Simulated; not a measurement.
## KCl, response to strain

The reference is KCl in the rock salt structure (space group Fm-3m, No. 225).

```
KCl
1.0
    0.00000     3.12185     3.12185
    3.12185     0.00000     3.12185
    3.12185     3.12185     0.00000
Cl K
1 1
Cartesian
  0.00000   0.00000   0.00000
  3.12185   3.12185   3.12185
```

Strains are applied to the cell and any free atomic positions relax.

Calculations: PBEsol, spin-orbit coupling left out.

| isotropic strain (%) | pressure (GPa) |
|---|---|
| -5.54 | 4.8 |
| -5.5 | 4.8 |
| -4.84 | 4.0 |
| -2.25 | ? |
| 0 | 0.0 |
| 4.2 | -1.7 |

**Question.** Fit P = P₀ − Bδ + Cδ² with δ = (1 + ε)³ − 1 to the rows shown and predict the withheld row.

**Answer.** Least squares on the printed values gives P₀ = 0.0 GPa, B = 20.9 GPa, C = 61.7 GPa (largest residual 0.1 GPa); this predicts 1.6 GPa, and the run gives 1.5 GPa, in agreement.

Stability against distortions was not tested.
